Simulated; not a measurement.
Base system: Lu in the hcp (Mg type) structure (space group P6_3/mmc, No. 194; relaxed with 0.1 eV smearing).

```yaml
crystal:
  lattice:
    - [3.50615, 0.00000, 0.00000]
    - [-1.75307, 3.03641, 0.00000]
    - [0.00000, 0.00000, 5.48207]
  atoms:
    - { symbol: Lu, position: [0.33333, 0.66667, 0.75000] }
    - { symbol: Lu, position: [0.66667, 0.33333, 0.25000] }
```

Cartesian axes are those of the cell as printed.

All numbers come from PBE (PAW; 420 eV plane waves; spin-orbit coupling left out), earlier PAW set.

Now apply this change: biaxial strain −0.36 %, plane normal [001], relaxed out of plane (Cartesian); in-plane vectors clamped, the third vector and the atoms free.

### Question
How does this affect the out-of-plane strain?

### Answer
The out-of-plane strain comes out as +0.18 %.

### Question
Estimate the effect on the in-plane stress.

### Answer
The mean in-plane stress (compression positive) comes out as +0.4 GPa.

No phonon test of stability was made.
